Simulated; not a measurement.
```xyz
25
Lattice="6.0000 0.0000 0.0000 0.0000 6.0000 0.0000 0.0000 0.0000 29.3117" Properties=species:S:1:pos:R:3 pbc="T T T"
Cs     0.0000     0.0000     0.0094
Cl     3.0000     3.0000    -0.0861
Pb     3.0000     3.0000     2.7355
Cl     3.0000     0.0000     2.7482
Cl     0.0000     3.0000     2.7482
Cs     0.0000     0.0000     5.5893
Cl     3.0000     3.0000     5.5694
Pb     3.0000     3.0000     8.3854
Cl     3.0000     0.0000     8.3716
Cl     0.0000     3.0000     8.3716
Cs     0.0000     0.0000    11.2739
Br     3.0000     3.0000    11.3671
Pb     3.0000     3.0000    14.3732
Br     3.0000     0.0000    14.3466
Br     0.0000     3.0000    14.3466
Cs     0.0000     0.0000    17.3549
Br     3.0000     3.0000    17.3681
Pb     3.0000     3.0000    20.3689
Br     3.0000     0.0000    20.3672
Br     0.0000     3.0000    20.3672
Cs     0.0000     0.0000    23.3622
Br     3.0000     3.0000    23.3668
Pb     3.0000     3.0000    26.3769
Br     3.0000     0.0000    26.3990
Br     0.0000     3.0000    26.3990
```

Calculation: PBE (plane waves to 420 eV, PAW). No spin–orbit coupling; with lead states at the conduction edge it would lower the gap strongly. Its k-point mesh 4×4×1, Fermi–Dirac width 0.01 eV.

Task: This cell holds two materials in layers. Name them, and give its gap.

Result: A (001) superlattice of 2 unit cells of CsPbCl3 and 3 of CsPbBr3 (both in the cubic perovskite type), in-plane lattice that of CsPbBr3; the cell holds Cs5Cl6Pb5Br9 (CsPbCl3 and CsPbBr3 held in this type, which need not be the stable form; untilted, as the cell's symmetry holds it, where a distortion can lie lower). The gap is read at k = (½, ½, 0). With an odd number of layers the band edges at R of the cubic cell fold to (½, ½, ½), so the smallest gap can lie somewhat lower.
```
Item                                                                                       Result
--------------------------------------------------------------------------  ---------------------
strain of bulk CsPbCl3 held on this lattice, in plane and along the normal  +4.65 %, then -1.31 %
PBE gap of the superlattice over the mesh and listed points off it                        2.00 eV
```
